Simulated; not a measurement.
Start of a relaxation of (ZnSe)7/(CdS)7 zinc blende (110) superlattice on CdS (CdS held in this type, which need not be the stable form):

```xyz
28
Lattice="4.1902 0.0000 0.0000 0.0000 5.9253 0.0000 0.0000 0.0000 28.4921" Properties=species:S:1:pos:R:3 pbc="T T T"
Zn     0.0000     0.0000     0.0000
Se     2.0951     1.4813     0.0000
Zn     2.0951     2.9626     1.9752
Se     0.0000     4.4440     1.9752
Zn     0.0000     0.0000     3.9504
Se     2.0951     1.4813     3.9504
Zn     2.0951     2.9626     5.9256
Se     0.0000     4.4440     5.9256
Zn     0.0000     0.0000     7.9007
Se     2.0951     1.4813     7.9007
Zn     2.0951     2.9626     9.8759
Se     0.0000     4.4440     9.8759
Zn     0.0000     0.0000    11.8511
Se     2.0951     1.4813    11.8511
Cd     2.0951     2.9626    13.8863
S      0.0000     4.4440    13.8863
Cd     0.0000     0.0000    15.9814
S      2.0951     1.4813    15.9814
Cd     2.0951     2.9626    18.0765
S      0.0000     4.4440    18.0765
Cd     0.0000     0.0000    20.1716
S      2.0951     1.4813    20.1716
Cd     2.0951     2.9626    22.2667
S      0.0000     4.4440    22.2667
Cd     0.0000     0.0000    24.3618
S      2.0951     1.4813    24.3618
Cd     2.0951     2.9626    26.4569
S      0.0000     4.4440    26.4569
```

Computed with PBE (plane waves to 420 eV, PAW). Spin–orbit coupling is left out. Its k-point mesh 6×4×1, Fermi–Dirac width 0.01 eV.

Held fixed: cell quantities a, b, angles; free forces relaxed under 0.02 eV/Å.

### Question
What does it relax into, and how much energy is released?

### Answer
The energy falls by 0.327 eV, and the end has space group Pmm2, which the start had and the run cannot lower.

```xyz
28
Lattice="4.1902 0.0000 0.0000 0.0000 5.9253 0.0000 0.0000 0.0000 28.5152" Properties=species:S:1:pos:R:3 pbc="T T T"
Zn     0.0000    -0.0779    -0.0359
Se     2.0951     1.3366     0.0172
Zn     2.0951     2.8770     1.9788
Se     0.0000     4.3119     1.9463
Zn     0.0000    -0.0905     3.9377
Se     2.0951     1.3503     3.9535
Zn     2.0951     2.8782     5.9304
Se     0.0000     4.3178     5.9304
Zn     0.0000    -0.0905     7.9231
Se     2.0951     1.3503     7.9072
Zn     2.0951     2.8770     9.8819
Se     0.0000     4.3119     9.9145
Zn     0.0000    -0.0779    11.8966
Se     2.0951     1.3366    11.8435
Cd     2.0951     3.0504    13.9005
S      0.0000     4.5540    13.8719
Cd     0.0000     0.1119    15.9802
S      2.0951     1.5926    16.0117
Cd     2.0951     3.0798    18.0998
S      0.0000     4.5612    18.0853
Cd     0.0000     0.1114    20.1880
S      2.0951     1.5934    20.1880
Cd     2.0951     3.0798    22.2762
S      0.0000     4.5612    22.2906
Cd     0.0000     0.1119    24.3958
S      2.0951     1.5926    24.3643
Cd     2.0951     3.0504    26.4755
S      0.0000     4.5540    26.5041
```
